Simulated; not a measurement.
**Pressure series in Al2O3**

Start from Al2O3 in the corundum structure (space group R-3c, No. 167).

```yaml
crystal:
  lattice:
    - [2.38689, 1.37807, 4.33822]
    - [-2.38689, 1.37807, 4.33822]
    - [0.00000, -2.75614, 4.33822]
  atoms:
    - { symbol: Al, position: [0.64792, 0.64792, 0.64792] }
    - { symbol: Al, position: [0.14792, 0.14792, 0.14792] }
    - { symbol: Al, position: [0.35208, 0.35208, 0.35208] }
    - { symbol: Al, position: [0.85208, 0.85208, 0.85208] }
    - { symbol: O, position: [0.75000, 0.44414, 0.05586] }
    - { symbol: O, position: [0.05586, 0.75000, 0.44414] }
    - { symbol: O, position: [0.25000, 0.55586, 0.94414] }
    - { symbol: O, position: [0.55586, 0.94414, 0.25000] }
    - { symbol: O, position: [0.94414, 0.25000, 0.55586] }
    - { symbol: O, position: [0.44414, 0.05586, 0.75000] }
```

Cell and atoms are relaxed at each pressure.

Level of theory: PBEsol, scalar-relativistic without spin-orbit coupling.

```json
[
 {"change": "base", "shortest interatomic distance": "1.861 Å", "band gap": "6.03 eV"},
 {"change": "pressure −2 GPa", "shortest interatomic distance": "1.867 Å", "band gap": "5.93 eV"},
 {"change": "pressure −1 GPa", "shortest interatomic distance": "1.864 Å", "band gap": "5.98 eV"},
 {"change": "pressure 0.9 GPa", "shortest interatomic distance": "1.859 Å", "band gap": "6.07 eV"},
 {"change": "pressure 2.1 GPa", "shortest interatomic distance": "1.856 Å", "band gap": "6.13 eV"},
 {"change": "pressure 4.5 GPa", "shortest interatomic distance": "1.850 Å", "band gap": "6.24 eV"},
 {"change": "pressure 9 GPa", "shortest interatomic distance": "1.840 Å", "band gap": "6.45 eV"},
 {"change": "pressure 15 GPa", "shortest interatomic distance": "1.827 Å", "band gap": "6.70 eV"},
 {"change": "pressure 22.5 GPa", "shortest interatomic distance": "1.812 Å", "band gap": "7.00 eV"},
 {"change": "pressure 30 GPa", "shortest interatomic distance": "1.799 Å", "band gap": "7.28 eV"}
]
```

Load acts through the strain it causes; cell and atoms are relaxed under it. No phonon test of stability was made. Competing high-pressure phases were not computed.
